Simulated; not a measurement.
**C interstitial in 6H silicon carbide**

Calculation: PBE, PAW (plane waves to 420 eV). The supercell holds 144 host sites (3×2×1 repeats of a cell of 24 atoms), with a 2×2×1 shifted k-point sampling for the final energies. Site at the start: void with 3C3Si nearest, no. 1. Energies of charged states are corrected for periodic images (point charge plus alignment at distant sites). Dielectric constants: PBE linear response of the host. Host gap at this level: 2.01 eV. A cell of this size leaves errors of a few tenths of an eV. Levels are measured in PBE's own, too narrow, gap. Spin–orbit coupling is left out. Each state is the lowest found from its start.

Formation energies E_f are given with the Fermi level at the valence-band maximum. Chemical conditions: C-rich (Δμ(C) = 0.00 eV; only phases computed here count, gases as isolated molecules at 0 K); Si-rich (Δμ(C) = -0.41 eV; only phases computed here count, gases as isolated molecules at 0 K). Reference phases: C: graphite.

The name describes the start; the neighbours show where the atoms ended.

Charges with a result: +2, +1, 0. Others weren't obtained, and one of them could lie lower, also by skipping a charge.

| charge | moment (μB) | largest move off a lattice site (Å) | neighbours of the last C atom of the defect at the end (Å) | image correction with alignment (eV) | E_f, C-rich (eV) | E_f, Si-rich (eV) | above the lowest spin state (eV) |
|---|---|---|---|---|---|---|---|
| +2 | not spin-polarised | 0.71 | C 1.27, Si 1.90, Si 1.90 | 0.71 | 4.76 | 5.17 | 0.00 |
| +1 | 1.0 | 0.70 | C 1.31, Si 1.83, Si 1.85 | 0.21 | 5.18 | 5.59 | 0.00 |
| 0 | 2.0 | 0.70 | C 1.36, Si 1.78, Si 1.79 | 0.00 | 6.38 | 6.78 | 0.00 |
| 0 | not spin-polarised | 0.58 | C 1.56, Si 1.70, C 1.71, Si 2.02, Si 2.26 | 0.00 | 7.18 | 7.59 | 0.81 |

The two neutral states ended in different structures, as their neighbours show, so the 0.81 eV between them isn't a pure spin splitting.

No other site or start that was run ended lower by more than 0.1 eV.

Transition levels above the valence-band maximum: ε(+2/+1) = 0.42 eV; ε(+1/0) = 1.19 eV. On the lower envelope of the bound states, inside the gap: (+2/+1) at 0.42 eV; (+1/0) at 1.19 eV.

Flagged in the runs: a host whose relaxation on this sampling wasn't shown to rest.
